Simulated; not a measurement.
A structure of (BaHfO3)5/(KTaO3)4 cubic perovskite (001) superlattice on BaHfO3 (untilted, as the cell's symmetry holds it, where a distortion can lie lower) off equilibrium:

```xyz
45
Lattice="4.2063 0.0000 0.0000 0.0000 4.2063 0.0000 0.0000 0.0000 36.6341" Properties=species:S:1:pos:R:3 pbc="T T T"
Ba     0.0000     0.0000     0.0000
O      2.1032     2.1032     0.0000
Hf     2.1032     2.1032     2.1032
O      2.1032     0.0000     2.1032
O      0.0000     2.1032     2.1032
Ba     0.0000     0.0000     4.2063
O      2.1032     2.1032     4.2063
Hf     2.1032     2.1032     6.3095
O      2.1032     0.0000     6.3095
O      0.0000     2.1032     6.3095
Ba     0.0000     0.0000     8.4127
O      2.1032     2.1032     8.4127
Hf     2.1032     2.1032    10.5159
O      2.1032     0.0000    10.5159
O      0.0000     2.1032    10.5159
Ba     0.0000     0.0000    12.6190
O      2.1032     2.1032    12.6190
Hf     2.1032     2.1032    14.7222
O      2.1032     0.0000    14.7222
O      0.0000     2.1032    14.7222
Ba     0.0000     0.0000    16.8254
O      2.1032     2.1032    16.8254
Hf     2.1032     2.1032    18.9285
O      2.1032     0.0000    18.9285
O      0.0000     2.1032    18.9285
K      0.0000     0.0000    20.9553
O      2.1032     2.1032    20.9553
Ta     2.1032     2.1032    22.9056
O      2.1032     0.0000    22.9056
O      0.0000     2.1032    22.9056
K      0.0000     0.0000    24.8559
O      2.1032     2.1032    24.8559
Ta     2.1032     2.1032    26.8062
O      2.1032     0.0000    26.8062
O      0.0000     2.1032    26.8062
K      0.0000     0.0000    28.7565
O      2.1032     2.1032    28.7565
Ta     2.1032     2.1032    30.7068
O      2.1032     0.0000    30.7068
O      0.0000     2.1032    30.7068
K      0.0000     0.0000    32.6571
O      2.1032     2.1032    32.6571
Ta     2.1032     2.1032    34.6074
O      2.1032     0.0000    34.6074
O      0.0000     2.1032    34.6074
```

All values below come from PBE (plane waves to 420 eV, PAW). No spin–orbit coupling; the runs are not spin-polarised. Its k-point mesh 9×9×1, Fermi–Dirac width 0.05 eV.

What forces act on the atoms (eV/Å, in the order given), and what is the pressure?


```
atom     Fx     Fy      Fz
----  -----  -----  ------
Ba1   0.000  0.000   0.078
O2    0.000  0.000  -0.741
Hf3   0.000  0.000   1.333
O4    0.000  0.000  -0.356
O5    0.000  0.000  -0.356
Ba6   0.000  0.000   0.491
O7    0.000  0.000  -0.885
Hf8   0.000  0.000   1.075
O9    0.000  0.000  -0.366
O10   0.000  0.000  -0.366
Ba11  0.000  0.000   0.507
O12   0.000  0.000  -0.847
Hf13  0.000  0.000   1.071
O14   0.000  0.000  -0.367
O15   0.000  0.000  -0.367
Ba16  0.000  0.000   0.509
O17   0.000  0.000  -0.846
Hf18  0.000  0.000   1.070
O19   0.000  0.000  -0.371
O20   0.000  0.000  -0.371
Ba21  0.000  0.000   0.543
O22   0.000  0.000  -0.902
Hf23  0.000  0.000   0.221
O24   0.000  0.000  -0.661
O25   0.000  0.000  -0.661
K26   0.000  0.000  -0.123
O27   0.000  0.000   1.656
Ta28  0.000  0.000  -2.702
O29   0.000  0.000   0.408
O30   0.000  0.000   0.408
K31   0.000  0.000  -0.255
O32   0.000  0.000   1.752
Ta33  0.000  0.000  -2.140
O34   0.000  0.000   0.373
O35   0.000  0.000   0.373
K36   0.000  0.000  -0.277
O37   0.000  0.000   1.673
Ta38  0.000  0.000  -2.203
O39   0.000  0.000   0.394
O40   0.000  0.000   0.394
K41   0.000  0.000  -0.384
O42   0.000  0.000   1.819
Ta43  0.000  0.000  -1.101
O44   0.000  0.000   0.750
O45   0.000  0.000   0.750
```

Pressure: -2.99 GPa.
